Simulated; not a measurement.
The parent structure is LiOsO$_{3}$ (space group R3c, No. 161; a = 5.0296 Å, c = 13.2190 Å (hexagonal axes)).

All numbers come from PBEsol, PAW, 420 eV (scalar-relativistic without spin-orbit coupling).

Before the change:

| Property | Value |
|---|---|
| Volume per atom | 9.65 Å³ |

One thing is altered: cell and atoms relaxed at P = 7.5 GPa.

### Question
What does the calculation give for the volume per atom and enthalpy after the change?

### Answer
The volume per atom falls by 0.39 Å³, from 9.65 Å³ to 9.27 Å³; the enthalpy H = E + PV relative to the base's energy comes out as +0.44 eV/atom.

Relaxations can't break the symmetry they start with, and stability was not tested. Starting moments died away in a run here; a magnetic solution may still exist. No Hubbard U is applied, and the spin state is the run's own (LiOsO3 without spin polarisation); the real compound is known as a polar metal, and the run gives a metal too.
